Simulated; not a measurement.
Starting structure for H2S on the (0001) surface of beta Si3N4 (outer Si closed by NH2 and outer N by H; a constructed slab, bottom: 4 N + 3 Si), one in a cell of 51 Å², started at the site 'top H'.

Host crystal: beta Si3N4, with a band gap (PBE, scalar-relativistic without spin-orbit coupling).

```
CELL_PARAMETERS angstrom
      7.66371     0.00000     0.00000
     -3.83185     6.63697     0.00000
      0.00000     0.00000    27.50000
ATOMIC_POSITIONS crystal
  N  0.02930 0.69225 0.42186
  N  0.30979 0.33713 0.42186
  N  0.66490 0.97277 0.42186
  N  0.66800 0.33405 0.41242
  Si 0.40849 0.17861 0.41826
  Si 0.77208 0.59356 0.41826
  Si 0.82344 0.22999 0.41826
  N  0.33467 0.66739 0.47095
  N  0.33044 0.03787 0.47169
  N  0.70938 0.67161 0.47169
  N  0.96419 0.29271 0.47169
  Si 0.18117 0.77606 0.47285
  Si 0.22600 0.40521 0.47285
  Si 0.59685 0.82089 0.47285
  N  0.03848 0.70873 0.52650
  N  0.29329 0.32983 0.52651
  N  0.67222 0.96358 0.52650
  N  0.66800 0.33406 0.52724
  Si 0.40582 0.18054 0.52535
  Si 0.77668 0.59624 0.52534
  Si 0.82151 0.22539 0.52535
  N  0.33465 0.66738 0.58577
  N  0.33771 0.02867 0.57634
  N  0.69287 0.66431 0.57633
  N  0.97337 0.30914 0.57635
  Si 0.17921 0.77145 0.57993
  Si 0.23059 0.40788 0.57994
  Si 0.59415 0.82282 0.57993
  H  0.07817 0.62237 0.39805
  H  0.37965 0.45587 0.39805
  H  0.54616 0.92392 0.39806
  N  0.34012 0.02504 0.36702
  H  0.39669 0.09869 0.33505
  H  0.19203 0.91789 0.36402
  N  0.68690 0.66200 0.36703
  H  0.70417 0.60562 0.33505
  H  0.72783 0.81010 0.36406
  N  0.97703 0.31512 0.36703
  H  0.90336 0.29778 0.33505
  H  0.08422 0.27421 0.36407
  H  0.45639 0.07756 0.60016
  H  0.62299 0.54557 0.60014
  H  0.92453 0.37902 0.60016
  N  0.02560 0.68624 0.63117
  H  0.91843 0.72717 0.63413
  H  0.09929 0.70356 0.66314
  N  0.31586 0.33962 0.63118
  H  0.27483 0.19153 0.63424
  H  0.29901 0.39646 0.66313
  N  0.66252 0.97636 0.63117
  H  0.81061 0.08351 0.63416
  H  0.60608 0.90264 0.66314
  S  0.09929 0.70356 0.73150
  H  0.29372 0.84971 0.73514
  H  0.14757 0.55741 0.73514
```

The numbers are results of PBE with D3(BJ) dispersion (plane waves to 420 eV, PAW), not measurements.

Slab: 55 atoms, 9.0 Å thick at the start with caps and adatoms under the adsorbate (thin: gaps and levels are the slab's own); k 3x3x1, smearing 0.01 eV, dipole-corrected; 26 atoms held, the rest relaxed; no symmetry held; no spin, no spin-orbit, no U. Held atoms (counted from 1): 1, 2, 3, 4, 5, 6, 7, 8, 9, 10, 11, 12, 13, 14, 29, 30, 31, 32, 33, 34, 35, 36, 37, 38, 39, 40.

Question: Which atoms move most when this structure relaxes, how far, and what energy is gained?

Answer: the energy falls by 0.70 eV. At the end no host atom lies within bonding distance. In D3-corrected PBE it is, or lies within 0.03 eV of, the lowest of the starts that converged. Moves over a fifth of the largest (Å, atoms counted from 1):

| atom | Δx | Δy | Δz |
|---|---|---|---|
| S53 | 1.00 | 2.45 | -0.41 |
| H55 | 0.69 | 2.47 | 0.22 |
| H54 | 0.98 | 1.34 | -1.54 |
| H52 | 0.54 | -0.09 | -0.06 |

Path of the relaxation:

```json
[
 {"step": "1", "E − E_final (eV)": "0.698", "largest force component (eV/Å)": "1.816"},
 {"step": "5", "E − E_final (eV)": "0.203", "largest force component (eV/Å)": "0.461"},
 {"step": "9", "E − E_final (eV)": "0.156", "largest force component (eV/Å)": "0.178"},
 {"step": "13", "E − E_final (eV)": "0.127", "largest force component (eV/Å)": "0.383"},
 {"step": "17", "E − E_final (eV)": "0.083", "largest force component (eV/Å)": "0.245"},
 {"step": "21", "E − E_final (eV)": "0.034", "largest force component (eV/Å)": "0.271"},
 {"step": "25", "E − E_final (eV)": "0.003", "largest force component (eV/Å)": "0.226"},
 {"step": "29", "E − E_final (eV)": "0.000", "largest force component (eV/Å)": "0.029"}
]
```
